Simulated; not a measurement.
Base system: CdSe in the wurtzite structure (space group P6_3mc, No. 186; a = 4.3397 Å, c = 7.0783 Å). Axes: x lies along a and z along c of the hexagonal cell.

All numbers come from an electronic-structure code, r2SCAN, PAW, cutoff 500 eV, scalar-relativistic without spin-orbit coupling, earlier PAW set.

Strains are applied to the cell and any free atomic positions relax; under biaxial strain the out-of-plane vector relaxes too.

One change was made to it. Results:

The electron mass goes from 0.093 mₑ along c, 0.100 mₑ across (at Γ) to 0.093 mₑ out of plane, 0.100 mₑ in plane (at Γ); the gap character remains direct at Γ; the valence-band top at Γ (three highest levels, from the VBM) becomes 0.00, 0.00, -0.06 eV (base: 0.00, 0.00, -0.04 eV); the volume per atom decreases by 0.06 Å³ to 28.80 Å³.

Which of these changes matches the shifts?
A. isotropic strain −2.38 %
B. isotropic strain +3.81 %
C. biaxial strain −2.94 %, plane normal [001], relaxed out of plane
D. isotropic strain +3.74 %
E. biaxial strain −0.20 %, plane normal [001], relaxed out of plane

E, biaxial strain −0.20 %, plane normal [001], relaxed out of plane. For comparison, the electron mass in the other runs: isotropic strain +3.74 % gives 0.080 mₑ along c, 0.085 mₑ across (at Γ); biaxial strain −2.94 %, plane normal [001], relaxed out of plane gives 0.090 mₑ out of plane, 0.10 mₑ in plane (at Γ); isotropic strain +3.81 % gives 0.080 mₑ along c, 0.085 mₑ across (at Γ); isotropic strain −2.38 % gives 0.100 mₑ along c, 0.11 mₑ across (at Γ).

Effective masses come from finite differences of ±0.01 Å⁻¹. Stability against distortions was not tested.
